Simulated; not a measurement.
Surface: Si(111) 1x1 surface, 6 top atoms, 3 bilayers, bottom bilayer H-capped and fixed, every top atom capped by H; cell 11.5 x 6.6 Å; two neighbouring H replaced by OH; about 7 Å thick over the host's atoms, 18 atoms held. The numbers are results of PBE-D3(BJ) (plane waves to 420 eV, PAW), not measurements. Sampling: 1x2x1 k points. Some slab states were started with spin and the others were run without it. No spin-orbit coupling. No Hubbard U. A thicker slab, a larger cell or a denser mesh can move such energies by a tenth of an eV or more. All energies are electronic energies at 0 K, without vibrations. Each state was relaxed from one prepared geometry.

End state of this step: SiH4 reduces the fragment of WF6: H goes to W and F to Si. Atoms near the product:

```csv
atom,x (Å),y (Å),z (Å)
H(14),11.522,13.269,11.003
Si(30),7.671,13.304,9.526
H(44),7.662,13.265,11.021
H(45),9.579,16.681,11.012
O(48),13.591,16.719,11.203
H(49),12.880,16.340,11.755
W(a0),6.307,16.283,12.827
F(a2),7.316,15.886,14.364
F(a3),4.787,16.511,13.937
F(a4),11.431,15.607,12.696
F(a5),7.175,17.930,12.862
F(a6),5.710,14.507,12.669
Si(b0),10.682,14.407,13.524
H(b1),7.681,15.509,12.107
H(b2),10.253,14.986,14.822
H(b3),9.528,13.960,12.700
H(b4),11.681,13.318,13.698
```

Task: What energy does it take to move SiH3F into the gas, one a cell, with the surface relaxed behind it, and what are its closest contacts before it leaves?

Result: 0.46 eV. Its closest contacts to the rest of the cell: F(a4)...H(49) 1.88 Å, H(b3)...H(b1) 2.48 Å, H(b3)...H(44) 2.60 Å.
